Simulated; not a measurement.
A calculation on PbS (Cmcm, No. 63, 4 atoms in the cell; start mp-1018115; high-pressure phase) returned equilibrium volume per atom 25.54 Å³/atom, formation enthalpy -0.570 eV/atom.

### Question
Which level of theory produced these numbers?
A. LDA
B. PBE-D4
C. r²SCAN
D. r²SCAN-D4

### Answer
B, PBE-D4

The others give: LDA 24.25 Å³/atom, -0.522 eV/atom; r²SCAN-D4 26.08 Å³/atom, -0.658 eV/atom; r²SCAN 26.69 Å³/atom, -0.644 eV/atom.

Unless a cell is named, each level is at its own relaxed cell (LDA 24.25, PBE-D4 25.54, r²SCAN 26.69, r²SCAN-D4 26.08 Å³/atom).

Caveats: a distance lies near a switch of the dispersion term, which can move the cell (PBE-D4); the relaxation could not lower the start's symmetry, so the cell can be a saddle point above a distorted one (LDA, r²SCAN-D4, r²SCAN, PBE-D4). The program's density-functional and Hartree–Fock values are scalar-relativistic unless marked +SOC, with PAW data made under PBE.

A start named mp-… is a Materials Project structure, which need not be a measured phase.
